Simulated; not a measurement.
Functionals compared on H on monolayer 1H WS2, one in a 3x3 cell, started at the site 'bridge S-S (span 3.2 Å)', in the program (plane waves, PAW). The structure was relaxed with PBE; the other rows are single points on it, each with its references at the same level. Cutoff 420 eV (500 eV for r2SCAN). The points keep PBE's geometry, so the relaxation of a polaron and the settling of charge on one site are left out.

Slab: 28 atoms; k 2x2x1, smearing 0.01 eV, dipole-corrected; 1 atoms held, the rest relaxed; no symmetry held; spin-polarised, ending with about 1.0 μB a cell; orders that need a larger cell were not tried, no spin-orbit, no U, no dispersion correction. At the end it is bonded to 2 S. In PBE it is, or lies within 0.03 eV of, the lowest of the starts that converged. These notes are the PBE run's. r2SCAN: The program's check for a lower electronic state was not made. Adsorption energies are against ½ H2(g). A negative adsorption energy means that the adsorbate is more stable on the surface than in its reference.

```tsv
functional	adsorption energy (eV)	magnetic moment of the cell (μB)	rough cost of the single point
PBE	2.14	1.00	–
RPBE	2.29	1.00	about 2.9 core-minutes (a rough figure)
r2SCAN	2.26	1.00	about 6 core-minutes (a rough figure)
```

The program is a quantum-chemistry and plane-wave code.
